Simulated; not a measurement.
A 72-atom cell of O on the N site + O on the N site in epsilon TaN, charge 0, off equilibrium (a step of a relaxation). The numbers are results of PBE, PAW (plane waves to 420 eV), not measurements. 4×4×4 Γ-centred k-points, no spin polarisation. The relaxation began from host sites. No random moves were made, so the site's symmetry is held.

```
72
Lattice="10.455 0.000 0.000 -5.227 9.054 0.000 0.000 0.000 8.764" Properties=species:S:1:pos:R:3 pbc="T T T"
Ta     0.000     0.000     0.000
Ta     0.000     3.018     1.461
Ta     2.614     1.509     1.461
O     -1.026     1.776     0.000
N      2.051     0.000     0.000
N      1.588     2.751     0.000
Ta     0.000     0.000     2.921
Ta     0.000     3.018     4.382
Ta     2.614     1.509     4.382
O     -1.026     1.776     2.921
N      2.051     0.000     2.921
N      1.588     2.751     2.921
Ta     0.000     0.000     5.843
Ta     0.000     3.018     7.303
Ta     2.614     1.509     7.303
N     -1.026     1.776     5.843
N      2.051     0.000     5.843
N      1.588     2.751     5.843
Ta    -2.614     4.527     0.000
Ta    -2.614     7.545     1.461
Ta     0.000     6.036     1.461
N     -3.639     6.303     0.000
N     -0.562     4.527     0.000
N     -1.026     7.277     0.000
Ta    -2.614     4.527     2.921
Ta    -2.614     7.545     4.382
Ta     0.000     6.036     4.382
N     -3.639     6.303     2.921
N     -0.562     4.527     2.921
N     -1.026     7.277     2.921
Ta    -2.614     4.527     5.843
Ta    -2.614     7.545     7.303
Ta     0.000     6.036     7.303
N     -3.639     6.303     5.843
N     -0.562     4.527     5.843
N     -1.026     7.277     5.843
Ta     5.227     0.000     0.000
Ta     5.227     3.018     1.461
Ta     7.841     1.509     1.461
N      4.202     1.776     0.000
N      7.279     0.000     0.000
N      6.815     2.751     0.000
Ta     5.227     0.000     2.921
Ta     5.227     3.018     4.382
Ta     7.841     1.509     4.382
N      4.202     1.776     2.921
N      7.279     0.000     2.921
N      6.815     2.751     2.921
Ta     5.227     0.000     5.843
Ta     5.227     3.018     7.303
Ta     7.841     1.509     7.303
N      4.202     1.776     5.843
N      7.279     0.000     5.843
N      6.815     2.751     5.843
Ta     2.614     4.527     0.000
Ta     2.614     7.545     1.461
Ta     5.227     6.036     1.461
N      1.588     6.303     0.000
N      4.665     4.527     0.000
N      4.202     7.277     0.000
Ta     2.614     4.527     2.921
Ta     2.614     7.545     4.382
Ta     5.227     6.036     4.382
N      1.588     6.303     2.921
N      4.665     4.527     2.921
N      4.202     7.277     2.921
Ta     2.614     4.527     5.843
Ta     2.614     7.545     7.303
Ta     5.227     6.036     7.303
N      1.588     6.303     5.843
N      4.665     4.527     5.843
N      4.202     7.277     5.843
```

Question: Which atoms (counted from 1) feel the largest forces, and how much energy is released by the end of this relaxation?

Answer: 
```
atom     Fx     Fy     Fz  size (eV/Å)
----  -----  -----  -----  -----------
Ta2    1.01   1.29   0.00         1.63
Ta39  -1.62  -0.23   0.00         1.63
Ta14   0.48   0.63  -0.89         1.19
Ta8    0.48   0.63   0.89         1.19
Ta45  -0.78  -0.10   0.89         1.19
Ta51  -0.78  -0.10  -0.89         1.19
```
Relaxation lowers the energy by 0.25 eV.
